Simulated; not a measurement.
Unnamed-code run on CrAgSe2 (R3m, 4 atoms in the cell): self-consistent single point.

Method of the run: PBEsol, default PAW files made with PBE (plane waves; the unnamed code).

The change in words: lattice scaled by 0.98; kpoints.mp_grid.grid: 6 6 6 → 7 7 7. Reference geometry:
```yaml
crystal:
  lattice:
    - [1.87688, 1.08362, 7.05254]
    - [-1.87688, 1.08362, 7.05254]
    - [0.00000, -2.16723, 7.05254]
  atoms:
    - { symbol: Cr, position: [0.00248, 0.00248, 0.00248], spin: 3.0 }
    - { symbol: Ag, position: [0.84918, 0.84918, 0.84918] }
    - { symbol: Se, position: [0.72911, 0.72911, 0.72911] }
    - { symbol: Se, position: [0.26580, 0.26580, 0.26580] }
```
(The spins are starting values, not results.)

Reference input (self-consistent single point, DFT, PBEsol, plane waves, default PAW files made with PBE): basis.ecutwfc = 420 eV; kpoints.mp_grid.grid = 6 6 6; hamiltonian.xc = pbesol; hamiltonian.pseudopotentials = {kind: paw} (the program's default PAW files); magnetization.spin_polarized = true; scf.occupations.method = fermi_dirac; scf.occupations.width = 0.05 eV. This run's input differs from it in these lines:

Unnamed-code input:
```diff
@@ -3,5 +3,5 @@
   lattice:
-    - [1.876878, 1.083616, 7.052540]
-    - [-1.876878, 1.083616, 7.052540]
-    - [0.000000, -2.167231, 7.052540]
+    - [1.839340, 1.061944, 6.911489]
+    - [-1.839340, 1.061944, 6.911489]
+    - [0.000000, -2.123886, 6.911489]
   atoms:
@@ -15,3 +15,3 @@
   mp_grid:
-    grid: [6, 6, 6]
+    grid: [7, 7, 7]
 hamiltonian:
```

Output, abridged:

```
SCF iter   1: F=—  HF=-21722.058983 eV  |F-HF|=—  |Δ(HF+E_count)|=         —  Δρ=4.20e-2 (↑4.20e-2 ↓2.16e-2)  dr2=6.16e0  dr2_m=3.31e-1  M=3.012 μB ∫|m|=3.310 μB  β_m=0.30  ethr=3.10e-3  ⟨swp⟩=5.5  Hψ=12154  notcnv=0  defer=5
Mixer restart at iter 1: flushing history
all-band conjugate gradients solve this SCF's bands
preconditioner: auto → Kerker (q_TF=auto, 2.630 Å⁻¹)
   [... lines left out ...]
SCF iter  12: F=—  HF=-21721.027458 eV  |F-HF|=—  |Δ(HF+E_count)|=   1.88e-7  Δρ=2.71e-6 (↑2.71e-6 ↓2.67e-6)  dr2=3.68e-8  dr2_m=3.52e-11  M=3.000 μB ∫|m|=3.367 μB  β_m=0.84  ethr=5.75e-10  ⟨swp⟩=2.0  Hψ=6028  notcnv=0  defer=196
SCF iter  13: F=-21721.027458 eV  HF=-21721.027458 eV  |F-HF|=8.95e-10  |Δ(HF+E_count)|=   1.21e-8  Δρ=8.56e-7 (↑8.56e-7 ↓7.69e-7)  dr2=4.55e-9  dr2_m=1.08e-11  M=3.000 μB ∫|m|=3.367 μB  ethr=5.66e-11  ⟨swp⟩=8.1  Hψ=13778  notcnv=0
SCF 1 converged in 13 iterations: F = -21721.027458 eV  dr2 = 4.55e-9
Magnetization: 3.0003 μB (34.0002 up, 30.9998 down)
Absolute magnetization: 3.3607 μB (∫|ρ↑−ρ↓|, with the PAW one-centre terms)
Spin contamination: 0.0870 ħ² per cell (⟨S²⟩ above its minimum at these occupations)
Per-site moments (μB) at R_I (Å): [(2.7464727114591114, 1.015152349510479), (-0.00028880305147541087, 1.0269548242346296), (-0.07438405727404238, 1.015152349510479), (-0.04054366753203921, 1.061214037256303)]
Free energy (F): -21721.027458 eV
Internal energy: -21721.026862 eV  (E = F + TS)
E sigma→0 (E₀):  -21721.027160 eV
Entropy (-TS):   -0.000596 eV (-0.149 meV/atom)
Fermi energy:    11.429853 eV
--- Forces (eV/Å), atoms counted from 1 ---
  atom   1  Cr     0.00000000    -0.00000003    -0.61556844
   [... lines left out ...]
  atom   4  Se     0.00000000     0.00000001     0.19139114
--- Stress (GPa, compression-positive) ---
       -0.001526       0.000000       0.000000
        0.000000      -0.001526      -0.000000
        0.000000      -0.000000      -0.072458
  P = ⅓ Tr σ = -0.0252 GPa (-0.252 kbar)
  The stress holds the Pulay correction. Without it, at fixed plane waves, as pw.x and ABINIT print it: P = -0.0606 GPa
```

The run converged in 13 iterations. Against the reference run the free energy goes down by 19.5 meV/atom, the pressure goes from -4.34 to -0.03 GPa, the largest force goes from 0.509 to 0.616 eV/Å and the size of the net moment stays at 0.75 μB/atom.

The starting cell comes from a database of computed structures (which also holds hypothetical and non-ambient phases and stackings), without a prior relaxation at this level. Its lattice was rescaled by up to half a per cent. One atom was moved a little off its site on purpose. For this run, on top of that: lattice scaled by 0.98. With one magnetic atom in the cell only a parallel order is possible. The unnamed code's pressure includes its estimate of the finite-basis (Pulay) stress.
